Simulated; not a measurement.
This concerns the energy of one form of BeS over another. The value is E(A) − E(B), in meV per atom.

A: BeS (rock salt, Fm-3m), 2 atoms in the cell; this is a structure built by hand that this text hasn't matched to a measured one, k-point mesh 14×14×14 on the run's own vectors.
```xyz
2
Lattice="0.0000 2.3144 2.3144 2.3144 0.0000 2.3144 2.3144 2.3144 0.0000" Properties=species:S:1:pos:R:3 pbc="T T T"
Be     0.0000     0.0000     0.0000
S      2.3144     2.3144     2.3144
```

B: BeS (wurtzite, P6₃mc), 4 atoms in the cell; this is a structure built by hand that this text hasn't matched to a measured one, k-point mesh 12×12×6 on the run's own vectors.
```yaml
crystal:
  lattice:
    - [3.43912, 0.00000, 0.00000]
    - [-1.71956, 2.97837, 0.00000]
    - [0.00000, 0.00000, 5.66684]
  atoms:
    - { symbol: Be, position: [0.33333, 0.66667, 0.99956] }
    - { symbol: S, position: [0.66667, 0.33333, 0.12544] }
    - { symbol: Be, position: [0.66667, 0.33333, 0.49956] }
    - { symbol: S, position: [0.33333, 0.66667, 0.62544] }
```

Plane-wave PAW calculations with the program, its PAW set soft_1, cutoff 420 eV. The structures are at rest with PBE; other levels are single points on them. HSE06 runs on coarser k-point meshes, mended by the PBE difference between the two meshes. Neutral cells; Fermi-Dirac smearing of at most 0.05 eV in the solids, energies taken to zero width. The lattices are those relaxed with PBE, so at other levels the solids can be strained, which adds to the spread. A dispersion term (D3(BJ), or D4 for r2SCAN) was computed beside these levels and is taken off wherever the name lacks it. Space groups of crystals are read within 0.01 Å. Nuclei at rest; no vibrational terms. No phonons were computed, so the higher form may be unstable once its symmetry is let go.

Predict the value from HSE06.

599 meV/atom for A less B, so BeS (wurtzite, P6₃mc) (B) lies lower.

What do the other levels give, and how wide is the spread?


| Method | value (meV/atom) | less HSE06 |
|---|---|---|
| PBE | 556 | -43 |

The levels shown span 43 meV/atom, from PBE (556) to HSE06 (599).
